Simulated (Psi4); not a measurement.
Psi4 1.11, WB97X/def2-svp: B(F)(Et)2 (CCB(F)CC), 16 atoms. The geometry is a generated start, not checked to be a minimum at this level.

```yaml
task: energy
method: wb97x
basis: def2-svp
memory: 3 GB
maxiter: 100
keys_of_the_molecule_block: symmetry c1
scf_type: df (default)
e_convergence: 1e-06 (default)
d_convergence: 1e-06 (default)
dft_radial_points: 75 (default)
dft_spherical_points: 302 (default)
basis_functions: 134
grid_points: 340524
```

```xyz
16

B      0.2472     0.5826     0.3695
F      0.9102     1.7203     0.4999
C     -0.5963     0.3453    -0.9553
C     -0.8758     1.6129    -1.7684
H     -1.5415    -0.1522    -0.7241
H     -0.0468    -0.3584    -1.5884
H      0.0556     2.0743    -2.0877
H     -1.4228     2.3359    -1.1681
H     -1.4670     1.3842    -2.6540
C      0.3420    -0.4746     1.5569
C      0.9180    -1.8308     1.1250
H     -0.6582    -0.6519     1.9623
H      0.9470    -0.0846     2.3782
H      1.9311    -1.7112     0.7483
H      0.3104    -2.2730     0.3390
H      0.9470    -2.5188     1.9669
```

With the defaults (damping_percentage = 0, diis = true, scf_initial_accelerator = adiis, guess = auto, which took SAD, diis_max_vecs = 10, soscf = false, soscf_start_convergence = 0.01, level_shift = 0, level_shift_cutoff = 0.01) it converges in 8 SCF iterations. One run each on 2 threads, with these changes:
- soscf = true, soscf_start_convergence = 0.001
- diis_max_vecs = 6
- guess = sapgau
- guess = sap
- damping_percentage = 60
- soscf = true, soscf_start_convergence = 0.1
- level_shift = 0.5, level_shift_cutoff = 0.001
- level_shift = 0.1, level_shift_cutoff = 0.001
- damping_percentage = 60, diis = false, scf_initial_accelerator = none

Problem. Name the settings that don't reach the solution of the defaults.

Solution. No convergence: damping_percentage = 60; damping_percentage = 60, diis = false, scf_initial_accelerator = none (the run ends without SCF convergence in 100 iterations). The rest reach the solution of the defaults.

```
setting                                                                SCF iterations  JK calls             end
---------------------------------------------------------------------  --------------  --------  --------------
soscf = true, soscf_start_convergence = 0.1                                         5        16   same solution
soscf = true, soscf_start_convergence = 0.001                                       6        17   same solution
the defaults                                                                        8         9   same solution
diis_max_vecs = 6                                                                   8         9   same solution
level_shift = 0.5, level_shift_cutoff = 0.001                                       8         9   same solution
level_shift = 0.1, level_shift_cutoff = 0.001                                       8         9   same solution
guess = sapgau                                                                      9         9   same solution
guess = sap                                                                        10        10   same solution
damping_percentage = 60                                                           100       101  no convergence
damping_percentage = 60, diis = false, scf_initial_accelerator = none             100       101  no convergence
```

An SOSCF iteration holds several JK calls; a Hückel guess adds calls on atoms.
